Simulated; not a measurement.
Base system: LiCl in the rock salt structure (space group Fm-3m, No. 225; a = 5.150 Å). Axes: x, y, z lie along the cube axes.

(Cell as relaxed with PBE.)

Levels (PAW): PBE (420 eV, scalar-relativistic without spin-orbit coupling); r2SCAN (500 eV, without spin-orbit coupling).

Each level relaxes its own structure.

```json
[
 {"base": "volume per atom", "PBE": "17.08 Å³", "r2SCAN": "16.70 Å³"},
 {"base": "lattice parameter a", "PBE": "515.0 pm", "r2SCAN": "511.2 pm"},
 {"base": "band gap", "PBE": "6.26 eV", "r2SCAN": "7.29 eV"}
]
```

Perturbation: a free-standing slab of 3 layers (6 atoms, 2 a layer) is cut normal to the z axis, with 15 Å of vacuum and the in-plane cell held at bulk.

| quantity | PBE | r2SCAN |
|---|---|---|
| shift of the gap caused by the change | -0.50 eV | … |
| smallest direct gap | 5.86 eV | … |
| band gap | 5.75 eV | … |

What does r2SCAN give?


- shift of the gap caused by the change, r2SCAN: -0.66 eV
- smallest direct gap, r2SCAN: 6.72 eV
- band gap, r2SCAN: 6.63 eV

PBE's shift of the gap caused by the change lies 0.16 eV above r2SCAN's; PBE's smallest direct gap lies 0.86 eV below r2SCAN's; PBE's band gap lies 0.88 eV below r2SCAN's. Neither level is exact; r2SCAN is the comparison here, not a measurement.

Stability against distortions was not tested.
